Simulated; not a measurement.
The reference is ZrSiO4 (space group I4_1/amd, No. 141; a = 6.6232 Å, c = 5.9891 Å).

Computed with r2SCAN (plane waves to 500 eV, PAW, scalar-relativistic without spin-orbit coupling), earlier PAW set.

For the base:

```
Quantity                                  Value
---------------  ------------------------------
Gap character    indirect, Γ → P–N (33 % along)
Volume per atom                        10.95 Å³
Band gap                                5.25 eV
```

The change: cell and atoms relaxed at a pressure of 100 GPa.

What does the calculation give for the gap character, volume per atom and band gap after the change?

The gap character goes from indirect, Γ → P–N (33 % along) to indirect, N → Γ–X (83 % along); the volume per atom decreases by 2.45 Å³ (10.95 Å³ → 8.50 Å³); the band gap rises by 1.36 eV (5.25 eV → 6.61 eV).

Load acts through the strain it causes; cell and atoms are relaxed under it. No phonon test of stability was made. No other phases were tried under pressure.

The program is a quantum-chemistry and plane-wave code.
